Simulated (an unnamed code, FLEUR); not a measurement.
A FLEUR input for a self-consistent single point of YbSi₂ (I4_1/amd, 6 atoms in the cell) (DFT, PBEsol, all-electron FLAPW (FLEUR), scalar-relativistic valence):

Input of the input generator:

```
scf YbSi2
&input film=f /
-3.9847804413 3.9847804413 12.8074581829
3.9847804413 -3.9847804413 12.8074581829
3.9847804413 3.9847804413 -12.8074581829
1.0
1.0 1.0 1.0

6
70 0.2500000000 0.7500000000 0.5000000000
70 0.5000000000 0.5000000000 -0.0000000000
14 0.0841700000 0.0841700000 -0.0000000000
14 0.8341700000 0.3341700000 0.5000000000
14 0.6658300000 0.1658300000 0.5000000000
14 0.9158300000 0.9158300000 -0.0000000000

&comp jspins=1 /
&exco xctyp='PBEs' /
&kpt div1=7 div2=7 div3=7 /
&end /
```

```xml
<?xml version="1.0" encoding="UTF-8" standalone="no"?>
<fleurInput fleurInputVersion="0.39">
   <comment>
      scf YbSi2                                                                                           
   </comment>
   <calculationSetup>
      <cutoffs Kmax="4.0" Gmax="12.0" GmaxXC="12.0" numbands="0"/>
      <scfLoop itmax="80" minDistance="0.00001" maxIterBroyd="99" imix="Anderson" alpha="0.05" precondParam="0.0" spinf="2.0"/>
      <coreElectrons ctail="T" frcor="F" kcrel="0" coretail_lmax="0"/>
      <xcFunctional name="PBEs" relativisticCorrections="F"/>
      <magnetism jspins="1"/>
      <soc l_soc="F" theta="0.0" phi="0.0" spav="F"/>
      <expertModes spex="0" secvar="F"/>
      <geometryOptimization l_f="T" forcealpha="1.0" forcemix="BFGS" epsdisp="0.00001" epsforce="0.00001"/>
      <ldaU l_linMix="F" mixParam="0.05" spinf="1.0"/>
   </calculationSetup>
   <cell>
      <bzIntegration valenceElectrons="64.0" mode="gauss" fermiSmearingEnergy="0.00734986">
         <kPointListSelection listName="default-1"/>
         <!-- k-points included here -->
         <xi:include xmlns:xi="http://www.w3.org/2001/XInclude" href="kpts.xml"> </xi:include>
      </bzIntegration>
      <!-- symmetry operations included here -->
      <xi:include xmlns:xi="http://www.w3.org/2001/XInclude" href="sym.xml"> </xi:include>
      <bulkLattice scale="1.0">
         <bravaisMatrix>
            <row-1>   -3.9847804412999999     3.9847804412999999    12.8074581828999996</row-1>
            <row-2>    3.9847804412999999    -3.9847804412999999    12.8074581828999996</row-2>
            <row-3>    3.9847804412999999     3.9847804412999999   -12.8074581828999996</row-3>
         </bravaisMatrix>
      </bulkLattice>
   </cell>
   <atomSpecies>
      <species name="Ytterbium (Yb)" element="Yb" atomicNumber="70">
         <mtSphere radius="2.68" gridPoints="925" logIncrement="0.014"/>
         <atomicCutoffs lmax="10" lnonsphr="8"/>
         <electronConfig flipSpins="F">
            <coreConfig>(1s1/2) (2s1/2) (2p1/2) (2p3/2) (3s1/2) (3p1/2) (3p3/2) (4s1/2) (3d3/2) (3d5/2) (4p1/2) (4p3/2) (4d3/2) (4d5/2)</coreConfig>
            <valenceConfig>(5s1/2) (5p1/2) (5p3/2) (6s1/2) (4f5/2) (4f7/2)</valenceConfig>
         </electronConfig>
         <energyParameters s="6" p="6" d="5" f="4"/>
         <lo type="SCLO" l="0" n="5" eDeriv="0"/>
         <lo type="SCLO" l="1" n="5" eDeriv="0"/>
      </species>
      <species name="Silicon (Si)" element="Si" atomicNumber="14">
         <mtSphere radius="2.01" gridPoints="695" logIncrement="0.017"/>
         <atomicCutoffs lmax="8" lnonsphr="6"/>
         <electronConfig flipSpins="F">
            <coreConfig>(1s1/2) (2s1/2) (2p1/2) (2p3/2)</coreConfig>
            <valenceConfig>(3s1/2) (3p1/2) (3p3/2)</valenceConfig>
            <stateOccupation state="(3p1/2)" spinUp="0.3333333333333" spinDown="0.3333333333333"/>
            <stateOccupation state="(3p3/2)" spinUp="0.6666666666667" spinDown="0.6666666666667"/>
         </electronConfig>
         <energyParameters s="3" p="3" d="3" f="4"/>
      </species>
   </atomSpecies>
   <atomGroups>
      <atomGroup species="Ytterbium (Yb)">
         <relPos label="                   1">3.000/8.000 -3.000/8.000 1.000/4.000</relPos>
         <relPos label="                   2">-3.000/8.000 3.000/8.000 -1.000/4.000</relPos>
         <force calculate="T" relaxXYZ="TTT"/>
      </atomGroup>
      <atomGroup species="Silicon (Si)">
         <relPos label="                   3">.2091700000 -.0408300000 -1.000/4.000</relPos>
         <relPos label="                   4">-.0408300000 .2091700000 1.000/4.000</relPos>
         <relPos label="                   5">-.2091700000 .0408300000 1.000/4.000</relPos>
         <relPos label="                   6">.0408300000 -.2091700000 -1.000/4.000</relPos>
         <force calculate="T" relaxXYZ="TTT"/>
      </atomGroup>
   </atomGroups>
   <output dos="F" band="F" slice="F">
      <checks vchk="F" cdinf="F"/>
      <bandDOS minEnergy="-.5*Htr" maxEnergy="0.5*Htr" sigma="0.015" storeEVData="T"/>
      <vacuumDOS vacdos="F" integ="F" star="F" nstars="0" locx1="0.0" locy1="0.0" locx2="0.0" locy2="0.0" nstm="0" tworkf="0.0"/>
      <unfoldingBand unfoldBand="F" supercellX="1" supercellY="1" supercellZ="1"/>
      <plotting iplot="0" polar="F">
         <plot TwoD="T" vec1="  1.0  0.0  0.0" vec2="  0.0  1.0  0.0" vec3="  0.0  0.0  1.0" zero="  0.0  0.0  0.0" file="plot"/>
      </plotting>
      <chargeDensitySlicing numkpt="0" minEigenval="0.0" maxEigenval="0.0" nnne="0" pallst="F"/>
      <specialOutput eonly="F"/>
      <magneticCircularDichroism mcd="F" energyLo="-10.0" energyUp="0.0"/>
   </output>
  <!-- We include the file relax.xml here to enable relaxations (see documentation) -->
  <xi:include xmlns:xi="http://www.w3.org/2001/XInclude" href="relax.xml"> <xi:fallback/> </xi:include>
</fleurInput>
```

Give the unnamed-code input for the same structure, mesh, smearing and functional.

One input that does it (others would too):

Unnamed-code input:
```yaml
crystal:
  lattice:
    - [-2.108655, 2.108655, 6.777415]
    - [2.108655, -2.108655, 6.777415]
    - [2.108655, 2.108655, -6.777415]
  atoms:
    - { symbol: Yb, position: [0.250000, 0.750000, 0.500000] }
    - { symbol: Yb, position: [0.500000, 0.500000, 0.000000] }
    - { symbol: Si, position: [0.084170, 0.084170, 0.000000] }
    - { symbol: Si, position: [0.834170, 0.334170, 0.500000] }
    - { symbol: Si, position: [0.665830, 0.165830, 0.500000] }
    - { symbol: Si, position: [0.915830, 0.915830, 0.000000] }
kpoints:
  mp_grid: { grid: [7, 7, 7] }
hamiltonian:
  xc: pbesol
  pseudopotentials: { paw: { folder: ./paw }, kind: paw }
scf:
  occupations: { method: gaussian, width: 0.2 }
output:
  forces: true
  eigenvalues: true
  stress: true
```

Basis settings and potentials, where a program has them, do not carry over. This input uses DFT, PBEsol, plane waves, PAW files made with PBE.

The starting cell comes from a database of computed structures (which also holds hypothetical and non-ambient phases and stackings), without a prior relaxation at this level.
